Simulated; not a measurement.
Response to strain in Cs2AgBiBr6

The reference is Cs2AgBiBr6 (space group Fm-3m, No. 225; a = 10.996 Å).

Strains are applied to the cell and any free atomic positions relax.

Level of theory: LDA, no SOC.

```
variant                   volume per atom   pressure  smallest direct gap  width of the top valence band
------------------------  ---------------  ---------  -------------------  -----------------------------
base                             33.24 Å³  -0.01 GPa              2.20 eV                        1.40 eV
isotropic strain −3.00 %         30.34 Å³   3.82 GPa              2.25 eV                        1.73 eV
isotropic strain −2.25 %         31.05 Å³   2.69 GPa              2.25 eV                        1.64 eV
isotropic strain −1.50 %         31.77 Å³   1.68 GPa              2.23 eV                        1.56 eV
isotropic strain −0.75 %         32.50 Å³   0.78 GPa              2.21 eV                        1.48 eV
```

Spin-orbit coupling, missing from the scalar runs, can matter with Bi. Stability against distortions was not tested.
